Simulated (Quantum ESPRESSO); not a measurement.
Output of a Quantum ESPRESSO run (abridged):

```
     G-vector sticks info
     --------------------
     sticks:   dense  smooth     PW     G-vecs:    dense   smooth      PW
     Sum         739     739    229                12887    12887    2171

     bravais-lattice index     =            3
     lattice parameter (alat)  =       6.2606  a.u.
     unit-cell volume          =     122.6946 (a.u.)^3
     number of atoms/cell      =            1
     number of atomic types    =            1
     number of electrons       =        13.00
     number of Kohn-Sham states=           11
     kinetic-energy cutoff     =      85.0000  Ry
     charge density cutoff     =     340.0000  Ry
     scf convergence threshold =      1.0E-11
     mixing beta               =       0.7000
     number of iterations used =            8  plain     mixing
     Exchange-correlation= PBE
                           (   1   4   3   4   0   0   0)

     crystal axes: (cart. coord. in units of alat)
               a(1) = (   0.500000   0.500000   0.500000 )
               a(2) = (  -0.500000   0.500000   0.500000 )
               a(3) = (  -0.500000  -0.500000   0.500000 )

     reciprocal axes: (cart. coord. in units 2 pi/alat)
               b(1) = (  1.000000  0.000000  1.000000 )
               b(2) = ( -1.000000  1.000000  0.000000 )
               b(3) = (  0.000000 -1.000000  1.000000 )

     ./Nb.upf
     Pseudo is Norm-conserving + core correction, Zval = 13.0
     Using radial grid of 1680 points,  6 beta functions with:

     atomic species   valence    mass     pseudopotential
     Nb               13.00    92.90640     Nb( 1.00)

     48 Sym. Ops., with inversion, found

   Cartesian axes

     site n.     atom                  positions (alat units)
         1        Nb     tau(   1) = (   0.0000000   0.0000000   0.0000000  )

     number of k points=    35  Fermi-Dirac smearing, width (Ry)=  0.0037
                       cart. coord. in units 2pi/alat
        k(    1) = (   0.0000000   0.0000000   0.0000000), wk =   0.0027435
        k(    2) = (   0.0000000  -0.1111111   0.1111111), wk =   0.0329218
        k(    3) = (   0.0000000  -0.2222222   0.2222222), wk =   0.0329218
   [... 32 lines left out ...]

     Dense  grid:    12887 G-vectors     FFT dimensions: (  32,  32,  32)

     Initial potential from superposition of free atoms

     starting charge      12.9977, renormalised to      13.0000

     Self-consistent Calculation

     iteration #  1     ecut=    85.00 Ry     beta= 0.70
     Davidson diagonalization with overlap
     ethr =  1.00E-02,  avg # of iterations =  3.5

     Threshold (ethr) on eigenvalues was too large:
     Diagonalizing with lowered threshold

     Davidson diagonalization with overlap
     ethr =  6.34E-04,  avg # of iterations =  1.2

     total energy              =    -124.55389492 Ry
     estimated scf accuracy    <       0.08625963 Ry

     iteration #  2     ecut=    85.00 Ry     beta= 0.70
     Davidson diagonalization with overlap
     ethr =  6.64E-04,  avg # of iterations =  2.0

     total energy              =    -124.57232545 Ry
     estimated scf accuracy    <       0.00474423 Ry

     iteration #  3     ecut=    85.00 Ry     beta= 0.70
     Davidson diagonalization with overlap
     ethr =  3.65E-05,  avg # of iterations =  2.8

     total energy              =    -124.57319144 Ry
     estimated scf accuracy    <       0.00015130 Ry

   [... 4 blocks of this kind left out ...]

     iteration #  8     ecut=    85.00 Ry     beta= 0.70
     Davidson diagonalization with overlap
     ethr =  2.12E-12,  avg # of iterations =  2.0

     total energy              =    -124.57319888 Ry
     estimated scf accuracy    <          2.7E-11 Ry

     iteration #  9     ecut=    85.00 Ry     beta= 0.70
     Davidson diagonalization with overlap
     ethr =  2.08E-13,  avg # of iterations =  1.0

     End of self-consistent calculation

          k = 0.0000 0.0000 0.0000 (  1601 PWs)   bands (ev):

   -36.5623 -11.8983 -11.8983 -11.8983  11.8978  18.1624  18.1624  18.1624
    21.0371  21.0371  32.0627

          k = 0.0000-0.1111 0.1111 (  1599 PWs)   bands (ev):

   -36.5351 -12.0634 -11.9487 -11.8996  12.3867  17.8685  18.0694  18.6415
    20.6548  21.0448  32.4210

   [... 33 blocks of this kind left out ...]

     the Fermi energy is    17.7975 ev

!    total energy              =    -124.57319888 Ry
     estimated scf accuracy    <          8.6E-12 Ry
     smearing contrib. (-TS)   =      -0.00088746 Ry
     internal energy E=F+TS    =    -124.57231142 Ry

     The total energy is F=E-TS. E is the sum of the following terms:
     one-electron contribution =     -15.22752832 Ry
     hartree contribution      =      15.02099807 Ry
     xc contribution           =     -26.12808866 Ry
     ewald contribution        =     -98.23769251 Ry

     convergence has been achieved in   9 iterations

     Forces acting on atoms (cartesian axes, Ry/au):

     atom    1 type  1   force =     0.00000000    0.00000000    0.00000000

     Total force =     0.000000     Total SCF correction =     0.000000

          total   stress  (Ry/bohr**3)                   (kbar)     P=       -5.73
  -0.00003894   0.00000000   0.00000000           -5.73        0.00        0.00
   0.00000000  -0.00003894   0.00000000            0.00       -5.73        0.00
   0.00000000   0.00000000  -0.00003894            0.00        0.00       -5.73

   JOB DONE.
```

Question: Write an input that gives this output.

Answer: Other spellings and defaults could give the same log, and not every line can be read from it. The input that was run (DFT, PBE, plane waves, PseudoDojo standard norm-conserving (PBE) pseudopotentials):

```fortran
&CONTROL
    calculation = 'scf'
    prefix = 'run'
    outdir = './work'
    pseudo_dir = './'
    tprnfor = .true.
    tstress = .true.
/
&SYSTEM
    ibrav = 3
    celldm(1) = 6.26063619
    nat = 1
    ntyp = 1
    ecutwfc = 85
    occupations = 'smearing'
    smearing = 'fd'
    degauss = 0.0036749
/
&ELECTRONS
    conv_thr = 1.0e-11
    mixing_beta = 0.7
/
ATOMIC_SPECIES
Nb    92.9064  Nb.upf
ATOMIC_POSITIONS {crystal}
Nb    0.00000000    0.00000000    0.00000000
K_POINTS {automatic}
9 9 9  0 0 0
```

The starting cell comes from a database of computed structures (which also holds hypothetical and non-ambient phases and stackings), without a prior relaxation at this level. Its lattice was rescaled by a random factor within 2.5 % of one. Spin polarisation is off.
